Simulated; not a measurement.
Step 5 of a relaxation of a melt-quenched model of amorphous Zr$_{24}$O$_{48}$. It is a model cell: composition and starting density were chosen by hand, and all elements were melted together.

```
CELL_PARAMETERS angstrom
      9.81250     0.00000     0.00000
      0.00000     9.81250     0.00000
      0.00000     0.00000     9.81250
ATOMIC_POSITIONS crystal
  Zr 0.78629 0.07087 0.67712
  Zr 0.05296 0.15880 0.91451
  Zr 0.72439 0.79883 0.26815
  Zr 0.54936 0.93568 0.96537
  Zr 0.00865 0.35806 0.60380
  Zr 0.35111 0.21357 0.12786
  Zr 0.15921 0.79079 0.88547
  Zr 0.15659 0.02422 0.62458
  Zr 0.62002 0.49530 0.24568
  Zr 0.63271 0.72488 0.60947
  Zr 0.99008 0.59949 0.34666
  Zr 0.31184 0.66403 0.21691
  Zr 0.44533 0.61098 0.88624
  Zr 0.10402 0.91512 0.24332
  Zr 0.67464 0.16805 0.32391
  Zr 0.72298 0.26765 0.98823
  Zr 0.26603 0.64777 0.57583
  Zr 0.42552 0.15827 0.75916
  Zr 0.77253 0.65852 0.96840
  Zr 0.99756 0.27780 0.23679
  Zr 0.63546 0.38201 0.63048
  Zr 0.40675 0.95613 0.40761
  Zr 0.11388 0.48202 0.96780
  Zr 0.34890 0.32487 0.42581
  O  0.92788 0.81146 0.30440
  O  0.72319 0.84417 0.06126
  O  0.33711 0.52903 0.39586
  O  0.20340 0.82075 0.66165
  O  0.05548 0.36246 0.80606
  O  0.39768 0.08404 0.96844
  O  0.43077 0.31270 0.61856
  O  0.37173 0.80613 0.92868
  O  0.61424 0.95491 0.33706
  O  0.58290 0.29403 0.82716
  O  0.37129 0.04471 0.59359
  O  0.70247 0.65409 0.41832
  O  0.60987 0.74557 0.85084
  O  0.45009 0.58363 0.68159
  O  0.96899 0.63807 0.91762
  O  0.66616 0.14962 0.53185
  O  0.59567 0.37816 0.41731
  O  0.76892 0.87328 0.62867
  O  0.73788 0.33026 0.19394
  O  0.45727 0.37559 0.17956
  O  0.93175 0.39730 0.39691
  O  0.14161 0.76523 0.09334
  O  0.32797 0.88178 0.22951
  O  0.16615 0.71664 0.36668
  O  0.97603 0.12127 0.61057
  O  0.31268 0.55265 0.03945
  O  0.93927 0.31148 0.03645
  O  0.62600 0.11787 0.08882
  O  0.63390 0.50509 0.98786
  O  0.07497 0.50079 0.19058
  O  0.08813 0.06517 0.10107
  O  0.22028 0.14777 0.78120
  O  0.72109 0.56042 0.68471
  O  0.18104 0.99171 0.41799
  O  0.20334 0.25249 0.27541
  O  0.81559 0.30856 0.67172
  O  0.79872 0.60802 0.17717
  O  0.22170 0.60435 0.80942
  O  0.07190 0.55790 0.55042
  O  0.20837 0.29793 0.00852
  O  0.83779 0.12777 0.87986
  O  0.05487 0.95584 0.82772
  O  0.52212 0.68107 0.20362
  O  0.87661 0.12247 0.29846
  O  0.44383 0.15351 0.32634
  O  0.58631 0.01775 0.78852
  O  0.44515 0.77955 0.50765
  O  0.18212 0.27997 0.53644
```

Calculation: PBE, scalar-relativistic without spin-orbit coupling (plane waves to 420 eV, PAW). Sampling: the zone centre alone; Fermi-Dirac width 0.02 eV; no spin polarisation.

Question: What forces act on the atoms?

Answer: 
```tsv
atom	Fx	Fy	Fz
Zr1	-0.08	0.14	-0.02
Zr2	-0.06	-0.08	-0.16
Zr3	0.14	0.08	0.12
Zr4	-0.13	0.01	0.01
Zr5	-0.03	0.04	-0.04
Zr6	0.11	0.03	0.02
Zr7	-0.47	0.19	0.17
Zr8	0.02	-0.03	-0.02
Zr9	0.11	0.08	0.08
Zr10	-0.04	-0.03	0.06
Zr11	0.00	-0.05	0.07
Zr12	-0.04	0.04	-0.06
Zr13	0.01	-0.10	-0.04
Zr14	0.03	-0.20	-0.09
Zr15	0.06	-0.01	-0.11
Zr16	-0.06	-0.08	-0.03
Zr17	0.02	0.00	0.08
Zr18	0.00	-0.04	0.03
Zr19	-0.13	-0.05	-0.02
Zr20	-0.03	-0.07	0.07
Zr21	-0.04	0.03	0.01
Zr22	-0.04	0.08	-0.05
Zr23	0.01	-0.21	-0.04
Zr24	0.10	-0.01	0.02
O25	0.03	0.03	0.02
O26	0.05	-0.07	0.09
O27	0.07	-0.06	-0.07
O28	-0.11	0.10	-0.01
O29	-0.03	0.10	0.01
O30	-0.05	-0.06	-0.02
O31	-0.02	0.00	-0.01
O32	0.12	0.06	-0.06
O33	-0.03	0.01	-0.04
O34	0.02	-0.02	0.02
O35	0.05	-0.08	0.12
O36	-0.04	-0.06	-0.09
O37	0.10	0.02	-0.01
O38	0.04	0.06	-0.01
O39	0.11	0.19	-0.04
O40	-0.09	0.02	0.10
O41	0.00	-0.04	-0.01
O42	-0.02	-0.05	-0.08
O43	-0.03	0.02	-0.02
O44	-0.12	-0.01	0.04
O45	-0.04	0.02	0.00
O46	0.06	0.25	0.07
O47	0.01	0.02	0.03
O48	0.01	0.06	0.02
O49	0.02	-0.10	-0.02
O50	-0.13	0.05	0.05
O51	0.12	0.13	-0.04
O52	0.07	-0.06	0.02
O53	0.06	0.01	-0.02
O54	0.05	0.11	0.02
O55	-0.06	0.21	0.19
O56	-0.03	0.02	0.06
O57	0.07	0.02	0.00
O58	0.14	0.01	-0.07
O59	-0.03	0.08	-0.04
O60	0.06	-0.08	0.03
O61	0.04	-0.02	-0.09
O62	0.16	-0.50	-0.22
O63	-0.01	-0.04	-0.02
O64	0.01	-0.04	-0.15
O65	0.05	0.03	0.02
O66	0.04	0.07	0.10
O67	-0.09	-0.02	-0.05
O68	-0.05	0.03	0.07
O69	-0.05	-0.02	0.03
O70	0.06	-0.02	0.00
O71	-0.01	-0.06	0.00
O72	-0.07	-0.09	0.03
```
(forces in eV/Å)
